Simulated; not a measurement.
**Amorphous Si24O47F2**

It comes from a melt-quench run on a machine-learned potential (CHGNet), relaxed afterwards by DFT. O and F atoms were pushed apart under 1.9 Å during the dynamics, to hinder bonds among them. The hot cell started wider than the set density and was brought back towards it in steps. It is the lowest in DFT energy of 2 quenches. It is a model cell: composition and starting density were chosen by hand, and all elements were melted together. No dispersion term was used.

Methods: PBE, scalar-relativistic without spin-orbit coupling; r2SCAN, scalar-relativistic without spin-orbit coupling; HSE06, scalar-relativistic without spin-orbit coupling. Geometry, pressure, stress and energy are those of the PBE run. Its sampling: a 2×2×2 Γ-centred mesh; Fermi-Dirac width 0.02 eV; no spin polarisation. Other functionals are single points at the zone centre (r2SCAN at 500 eV; exact exchange cut at the cell's faces), free to take moments where seeds were set. At PBE the levels at the filled edge of the gap are localised (band-tail or defect states).

| Quantity | Value |
|---|---|
| Number of atoms in the cell | 73 |
| Density (held, not predicted) | 2.21 g/cm^3 |
| Volume per atom | 15.10 Å^3 |
| Pressure on a 2×2×2 Γ-centred mesh | 0.53 GPa |
| Largest force and stress component on that mesh (the relaxation ran on the zone centre alone) | 0.02 eV/Å and 0.5 GPa |
| Energy relative to alpha cristobalite + SiF4 (I-43m) (lowest mix at this level among the phases computed, not always the ambient ones) | 0.103 eV/atom |
| Level gap on a 2×2×2 Γ-centred mesh (PBE) | 5.13 eV |
| Level gap at the zone centre (PBE) | 5.13 eV |
| Level gap at the zone centre (r2SCAN) | 5.84 eV |
| Level gap at the zone centre (HSE06) | 6.96 eV |

Neighbours within Si-Si 2.60 Å, Si-O 1.90 Å, Si-F 2.02 Å, O-O 1.58 Å, O-F 1.48 Å, F-F 1.37 Å count as bonded. Two cations that share two anions don't count as bonded, nor two that share one unless they lie closer than Si-Si 2.38 Å.

```
Property                                                         Result
---------------------------------  ------------------------------------
Mean coordination of Si by anions                      4.00 (24 with 4)
Mean coordination of O                                 2.00 (47 with 2)
Mean coordination of F                                  1.00 (2 with 1)
Mean Si-O bond                     1.636 Å (spread 0.016 Å, 94 counted)
Mean Si-F bond                      1.593 Å (spread 0.002 Å, 2 counted)
```

Its density started from a set value of 2.21 g/cm³. The simulated quench (nominally 480 K/ps over its main leg) is rapid and tends to freeze in more defects than a deposited or slowly cooled glass has. Values belong to this one cell and scatter from quench to quench. The volume was held where the preparation left it and the shape relaxed, at a PBE pressure of 0.5 GPa. Stress components on the final sampling reach 0.5 GPa.
